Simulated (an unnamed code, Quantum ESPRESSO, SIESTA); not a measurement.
One structure in several programs: HfC (P1, 2 atoms in the cell)

Self-consistent single point, at a second geometry (atoms moved at random). First geometry:

```
HfC
1.0
    0.00000     2.30602     2.30602
    2.30602     0.00000     2.30602
    2.30602     2.30602     0.00000
Hf C
1 1
Cartesian
  0.00000   0.00000   0.00000
  2.30602   2.30602   2.30602
```

Second geometry:
```yaml
crystal:
  lattice:
    - [0.00000, 2.30602, 2.30602]
    - [2.30602, 0.00000, 2.30602]
    - [2.30602, 2.30602, 0.00000]
  atoms:
    - { symbol: Hf, position: [0.99798, 0.99555, 0.00824] }
    - { symbol: C, position: [0.50202, 0.50445, 0.49176] }
```

Shared settings, as the unnamed code writes them: kpoints.mp_grid.grid = 10 10 10; scf.occupations.method = fermi_dirac; scf.occupations.width = 0.05 eV. Potentials and cutoffs stand in the table.

```tsv
code	model	ΔF from the first geometry (meV/atom)	pressure (GPa)	largest force (eV/Å)	cutoff
SIESTA	GGA PBE, numerical atomic orbitals DZP, PseudoDojo PBE standard norm-conserving potentials (rewritten from UPF to PSML)	4.7	8.77	0.419	grid 300 Ry
Quantum ESPRESSO	PBE, PSlibrary ultrasoft (PBE) pseudopotentials	3.9	3.30	0.342	55 Ry
unnamed code	PBE, PAW files	4.3	6.32	0.379	420 eV
```

Size of the force on each atom (eV/Å): Sizes of forces hide their directions.

| code | Hf1 | C2 |
|---|---|---|
| SIESTA | 0.413 | 0.419 |
| Quantum ESPRESSO | 0.342 | 0.342 |
| unnamed code | 0.379 | 0.379 |

On the unnamed code's run: spin-orbit coupling is off.

The spread over the programs that give each value: ΔF from the first geometry within 0.8 meV/atom; pressure within 5.47 GPa; largest force within 0.077 eV/Å.

SIESTA uses small atom-centred bases, whose incompleteness enters pressures, forces and empty levels differently from a plane-wave cutoff. The unnamed code's pressure is given at a fixed set of plane waves, as the other plane-wave codes print theirs; with its correction for the finite basis it is 6.51 GPa.

The starting cell comes from a database of computed structures (which also holds hypothetical and non-ambient phases and stackings), without a prior relaxation at this level. Its lattice was rescaled by a random factor within 2.5 % of one. For this run, on top of that: atoms moved at random.

Left out of this page: GPAW (unsound by tests on forces, stress, charge or solver warnings).

Keys are those of the unnamed code.
